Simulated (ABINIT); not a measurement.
# Several settings converged on InN (P3m1, 4 atoms in the cell)

```
CELL_PARAMETERS angstrom
      1.76115    -3.05040     0.00000
      1.76115     3.05040     0.00000
      0.00000     0.00000     5.67150
ATOMIC_POSITIONS crystal
  In 0.66667 0.33333 0.50882
  In 0.33333 0.66667 0.00000
  N  0.66667 0.33333 0.87900
  N  0.33333 0.66667 0.37900
```

Base method: PBE, PAW (JTH v2.0 PBE PAW) (plane waves; ABINIT 10.0.3).

Base settings: pseudos = [In.GGA_PBE-JTH.xml, N.GGA_PBE-JTH.xml]; ecut = 26 Ha; pawecutdg = 52 Ha; pawxcdev = 0; ixc = 11; occopt = 3; tsmear = 0.05 eV; ngkpt = 4 4 2; nshiftk = 1; shiftk = 0 0 0.

The count of work is k-points × plane waves × bands × iterations; it is no time. 

**The k-point mesh**

Only quantities that move along the ladder and can be compared are tabulated.

```tsv
ngkpt	free energy less the last step's (meV/atom)	pressure (GPa)	largest difference of a force vector from the last step's (eV/Å)	count of work / last
2 2 1	225.06	8.91	0.383	0.013
4 4 2	15.61	7.08	0.045	0.087
4 4 3	15.46	7.00	0.031	0.11
7 7 4	0.65	6.80	0.005	0.33
9 9 5	0.13	6.78	0.001	0.59
11 11 6	0.00	6.77	0.000	1.0
```

Coarsest ngkpt that holds the pressure within 0.5 GPa of the last step, with all finer ones: 4 4 2, at 0.087 of the last step's count of work; the step before is off by 2.1 GPa.

Coarsest ngkpt that holds the free energy within 5 meV/atom of the last step, with all finer ones: 7 7 4, at 0.33 of the last step's count of work; the step before is off by 15 meV/atom.

Coarsest ngkpt that holds the forces within 0.01 eV/Å of the last step, with all finer ones: 7 7 4, at 0.33 of the last step's count of work; the step before is off by 0.031 eV/Å.

Two neighbours can agree and both be off: 4 4 2 and 4 4 3 differ by 0.14 meV/atom in the free energy, yet lie about 15 meV/atom from the last step.

**The k-point mesh at a smearing width of 0.3 eV**

In this ladder: tsmear = 0.3 eV.

Only quantities that move along the ladder and can be compared are tabulated.

```tsv
ngkpt	free energy less the last step's (meV/atom)	pressure (GPa)	largest difference of a force vector from the last step's (eV/Å)	count of work / last
4 4 2	7.09	7.15	0.034	0.044
6 6 3	0.54	6.94	0.002	0.10
8 8 5	0.02	6.93	0.000	0.24
10 10 5	0.00	6.93	0.000	0.34
14 14 8	0.00	6.93	0.000	1.0
```

Coarsest ngkpt that holds the free energy within 0.5 meV/atom of the last step, with all finer ones: 8 8 5, at 0.24 of the last step's count of work; the step before is off by 0.54 meV/atom.

Coarsest ngkpt that holds the forces within 0.005 eV/Å of the last step, with all finer ones: 6 6 3, at 0.10 of the last step's count of work; the step before is off by 0.034 eV/Å.

Coarsest ngkpt that holds the pressure within 0.1 GPa of the last step, with all finer ones: 6 6 3, at 0.10 of the last step's count of work; the step before is off by 0.22 GPa.

**The SCF threshold**

The mesh stays at the base's, so the ladder's end is converged at best in this setting alone.

Only quantities that move along the ladder and can be compared are tabulated.

```csv
toldfe,pressure (GPa),largest difference of a force vector from the last step's (eV/Å),count of work / last
0.0037 Ha,6.54,0.011,0.12
3.7e-05 Ha,6.94,0.002,0.20
3.7e-07 Ha,7.08,0.000,0.25
3.7e-09 Ha,7.08,0.000,0.30
1e-09 Ha,7.08,0.000,0.30
3.7e-12 Ha,7.08,0.000,0.40
3.7e-14 Ha,7.08,0.000,1.0
```

Coarsest toldfe that holds the forces within 0.005 eV/Å of the last step, with all finer ones: 3.7e-05 Ha, at 0.20 of the last step's count of work; the step before is off by 0.011 eV/Å.

Coarsest toldfe that holds the pressure within 0.05 GPa of the last step, with all finer ones: 3.7e-07 Ha, at 0.25 of the last step's count of work; the step before is off by 0.14 GPa.

On the base run: the starting cell has typed, rounded lattice constants, without a prior relaxation at this level. Its lattice was rescaled by up to half a per cent. One atom was moved a little off its site on purpose. In the base run, with a pressure of about 7 GPa the cell is away from its equilibrium volume at this level. The run gives no clean gap (levels at the Fermi energy touch, overlap or are partly filled at this smearing), which alone does not show that the compound is a metal. Without a gap this mesh is coarse (it stands for a supercell whose shortest vector is 11 Å).
